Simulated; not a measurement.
Given:

```xyz
4
Lattice="-2.0040 6.4600 2.1151 2.0040 -6.4600 2.1151 2.0040 6.4600 -2.1151" Properties=species:S:1:pos:R:3 pbc="T T T"
Sn     0.0000     1.8045     3.6361
S      2.0040     2.0852     1.2003
S      2.0040    -2.0852     1.2003
Sn     2.0040     4.6555     1.5210
```

No spin polarisation.

All numbers come from r2SCAN+rVV10, no spin-orbit coupling. Settings: 11×11×11 k-points, 0.05 eV Fermi–Dirac smearing.

Estimate the band gap.

0.18 eV.

Estimate the gap character (in this cell's own zone, which can be folded).

Indirect, G₀–X (12 % along) → X.

Whether these cells are dynamically stable was not tested. The cell was made from SnS in the GeS type structure (space group Pnma, No. 62; layered, stacked along the Cartesian y axis in the cell above) by this change: the layers are restacked (one layer a cell, next layer shifted by [1/2, 1/2], start Imm2; a/√3 is a third of the long diagonal of a hexagonal layer's cell, and shifts in brackets are in units of the in-plane vectors) and relaxed. The small gap belongs to this hypothetical stacking, not to SnS in its GeS type structure, and can change with the level of theory.
